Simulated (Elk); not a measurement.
# How far to go with the k-point mesh: TiAl (P4mm, 2 atoms in the cell)

```yaml
crystal:
  lattice:
    - [2.84415, 0.00000, 0.00000]
    - [0.00000, 2.84415, 0.00000]
    - [0.00000, 0.00000, 4.09035]
  atoms:
    - { symbol: Ti, position: [0.00000, 0.00000, 0.01222] }
    - { symbol: Al, position: [0.50000, 0.50000, 0.50000] }
```

Method of the run: PBE, all-electron FP-LAPW, Elk's shipped species files, APW+lo basis with extra local orbitals (Elk).

Base settings: xctype = 20; rgkmax = 8; swidth = 0.00367493 Ha; ngridk = 5 5 4; gmaxvr = 14 1/bohr; nxlo = 2; lorbcnd = true; lmaxi = 3; maxscl = 100.

The second cell is the first with its lattice scaled by 0.98.

Only quantities that move along the ladder and can be compared are tabulated.

The starting cell has typed, rounded lattice constants, without a prior relaxation at this level. Its lattice was rescaled by up to half a per cent. One atom was moved a little off its site on purpose. Spin polarisation is off. Values depend on the basis (sphere radii, cutoffs, local orbitals), which need not be converged. Without a gap this mesh is coarse (it stands for a supercell whose shortest vector is 14 Å).

```tsv
ngridk	free energy less the last step's (meV/atom)	energy of the compressed cell less the first (meV/atom)
2 2 2	-221.78	-2.97
3 3 3	5.48	4.63
5 5 3	28.26	15.63
5 5 4	23.70	14.78
7 7 5	-1.77	13.13
9 9 6	1.20	13.07
11 11 8	-1.23	12.83
13 13 10	0.27	12.94
15 15 11	-0.27	12.89
18 18 13	0.00	12.90
```

Coarsest ngridk that holds the free energy within 5 meV/atom of the last step, with all finer ones: 7 7 5; the step before is off by 24 meV/atom.

Coarsest ngridk that holds the energy of the compressed cell less the first within 0.5 meV/atom of the last step, with all finer ones: 7 7 5; the step before is off by 1.9 meV/atom.

The energy difference between the two cells stays within 1 meV/atom of the last step's from 7 7 5 on, the total only from 13 13 10 on: much of the error is common to both cells and cancels.
